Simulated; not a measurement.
Start of a relaxation of tetragonal BaTiO3 (1 1 0) on zinc-blende GaAs (1 1 0) (film strained to the substrate, started from cuts of the bulks and a machine-learned relaxation; slabs As8Ga8 and Ba4Ti4O10, which can lie off the formulas), prepared with a machine-learned potential:

```yaml
crystal:
  lattice:
    - [4.06279, 0.00000, 0.00222]
    - [0.00000, 5.74566, -0.07021]
    - [-2.01614, 2.53682, 27.99606]
  atoms:
    - { symbol: As, position: [0.67654, 0.16796, 0.03589] }
    - { symbol: As, position: [0.25329, 0.65503, 0.12007] }
    - { symbol: As, position: [0.82763, 0.14712, 0.19211] }
    - { symbol: As, position: [0.37460, 0.62552, 0.26760] }
    - { symbol: As, position: [0.90607, 0.09968, 0.33811] }
    - { symbol: As, position: [0.43035, 0.56879, 0.41259] }
    - { symbol: As, position: [0.93507, 0.03799, 0.48275] }
    - { symbol: As, position: [0.42851, 0.48365, 0.56633] }
    - { symbol: Ga, position: [0.75389, 0.90463, 0.12042] }
    - { symbol: Ga, position: [0.20191, 0.31064, 0.07601] }
    - { symbol: Ga, position: [0.87370, 0.88086, 0.26471] }
    - { symbol: Ga, position: [0.32617, 0.40318, 0.19664] }
    - { symbol: Ga, position: [0.93272, 0.81904, 0.40875] }
    - { symbol: Ga, position: [0.40996, 0.34903, 0.34010] }
    - { symbol: Ga, position: [0.91923, 0.70452, 0.53901] }
    - { symbol: Ga, position: [0.43461, 0.28311, 0.48527] }
    - { symbol: Ba, position: [0.95700, 0.12957, 0.64011] }
    - { symbol: Ti, position: [0.46485, 0.62489, 0.65550] }
    - { symbol: O, position: [0.96228, 0.63885, 0.65122] }
    - { symbol: Ba, position: [0.00874, 0.59093, 0.75241] }
    - { symbol: Ti, position: [0.49864, 0.08957, 0.74995] }
    - { symbol: O, position: [0.01653, 0.09410, 0.74849] }
    - { symbol: O, position: [0.48432, 0.36089, 0.69638] }
    - { symbol: O, position: [0.48440, 0.87302, 0.69610] }
    - { symbol: Ba, position: [0.05375, 0.05448, 0.84919] }
    - { symbol: Ti, position: [0.55827, 0.55537, 0.85126] }
    - { symbol: O, position: [0.05979, 0.55184, 0.85338] }
    - { symbol: O, position: [0.53316, 0.82293, 0.80071] }
    - { symbol: O, position: [0.53381, 0.32303, 0.80091] }
    - { symbol: Ba, position: [0.10899, 0.51983, 0.95722] }
    - { symbol: Ti, position: [0.59436, 0.02057, 0.94682] }
    - { symbol: O, position: [0.11866, 0.00372, 0.95147] }
    - { symbol: O, position: [0.58623, 0.28482, 0.90555] }
    - { symbol: O, position: [0.58830, 0.77420, 0.90526] }
```

All values below come from PBE (plane waves to 420 eV, PAW). Scalar-relativistic, without spin–orbit coupling; the runs are not spin-polarised. Its k-point mesh 6×4×1, Fermi–Dirac width 0.05 eV.

Held fixed: cell quantities a, b, gamma; free forces relaxed under 0.04 eV/Å.

Problem. What does it relax into, and how much energy is released?

Solution. The energy falls by 0.741 eV, and the end has space group P1.

```yaml
crystal:
  lattice:
    - [4.06279, 0.00002, 0.00473]
    - [-0.00004, 5.74605, -0.01863]
    - [-1.99872, 2.78479, 27.70288]
  atoms:
    - { symbol: As, position: [0.69655, 0.16308, 0.03300] }
    - { symbol: As, position: [0.23110, 0.63860, 0.11652] }
    - { symbol: As, position: [0.76976, 0.12351, 0.19464] }
    - { symbol: As, position: [0.30514, 0.59191, 0.26818] }
    - { symbol: As, position: [0.84098, 0.05853, 0.34212] }
    - { symbol: As, position: [0.37581, 0.52482, 0.41453] }
    - { symbol: As, position: [0.91258, 0.99047, 0.49023] }
    - { symbol: As, position: [0.44760, 0.42748, 0.56355] }
    - { symbol: Ga, position: [0.73241, 0.89726, 0.12022] }
    - { symbol: Ga, position: [0.22009, 0.23904, 0.08328] }
    - { symbol: Ga, position: [0.80516, 0.84144, 0.26817] }
    - { symbol: Ga, position: [0.26957, 0.37613, 0.19413] }
    - { symbol: Ga, position: [0.87609, 0.77447, 0.41512] }
    - { symbol: Ga, position: [0.34029, 0.30827, 0.34068] }
    - { symbol: Ga, position: [0.94430, 0.67211, 0.55640] }
    - { symbol: Ga, position: [0.41080, 0.23888, 0.48645] }
    - { symbol: Ba, position: [0.98971, 0.17171, 0.64943] }
    - { symbol: Ti, position: [0.48977, 0.67075, 0.64885] }
    - { symbol: O, position: [0.98186, 0.70120, 0.63291] }
    - { symbol: Ba, position: [0.03972, 0.62793, 0.75191] }
    - { symbol: Ti, position: [0.53828, 0.12921, 0.74946] }
    - { symbol: O, position: [0.03695, 0.13099, 0.74624] }
    - { symbol: O, position: [0.51085, 0.40732, 0.69259] }
    - { symbol: O, position: [0.50996, 0.90339, 0.69120] }
    - { symbol: Ba, position: [0.08235, 0.08041, 0.84832] }
    - { symbol: Ti, position: [0.58666, 0.58170, 0.84950] }
    - { symbol: O, position: [0.09052, 0.58015, 0.85129] }
    - { symbol: O, position: [0.56306, 0.85551, 0.79916] }
    - { symbol: O, position: [0.56311, 0.35618, 0.79894] }
    - { symbol: Ba, position: [0.13516, 0.53033, 0.95419] }
    - { symbol: Ti, position: [0.60958, 0.04068, 0.94581] }
    - { symbol: O, position: [0.15077, 0.02510, 0.95047] }
    - { symbol: O, position: [0.61673, 0.30688, 0.90380] }
    - { symbol: O, position: [0.62307, 0.78792, 0.90697] }
```
